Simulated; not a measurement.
# NaI: response to strain

Base system: NaI in the rock salt structure (space group Fm-3m, No. 225; a = 6.528 Å).

Strains are applied to the cell and any free atomic positions relax.

Calculations: PBE, PAW, 420 eV (no SOC).

Notes on the quantities. energy relative to the base: free energy F.

```csv
change,electron mass,energy relative to the base,width of the top valence band
base,0.27 mₑ (at Γ),0 meV/atom,0.89 eV
isotropic strain −3.00 %,0.26 mₑ (at Γ),+15 meV/atom,1.05 eV
isotropic strain −2.00 %,0.26 mₑ (at Γ),+6.5 meV/atom,0.99 eV
isotropic strain −1.50 %,0.27 mₑ (at Γ),+3.6 meV/atom,0.96 eV
isotropic strain −1.00 %,0.27 mₑ (at Γ),+1.6 meV/atom,0.94 eV
isotropic strain +0.50 %,0.27 mₑ (at Γ),+0.3 meV/atom,0.86 eV
isotropic strain +1.00 %,0.28 mₑ (at Γ),…,…
isotropic strain +1.50 %,0.28 mₑ (at Γ),+3.1 meV/atom,0.82 eV
isotropic strain +2.00 %,0.28 mₑ (at Γ),+5.4 meV/atom,0.79 eV
isotropic strain +3.00 %,0.29 mₑ (at Γ),+12 meV/atom,0.75 eV
```

### Question
Complete the table.

### Answer

- isotropic strain +1.00 %, energy relative to the base: +1.4 meV/atom
- isotropic strain +1.00 %, width of the top valence band: 0.84 eV

Spin-orbit coupling, missing from the scalar runs, can matter with I. The levels and masses belong to the bands next to the band gap. Masses are band curvatures over ±0.01 Å⁻¹ around the edge. Stability against distortions was not tested.
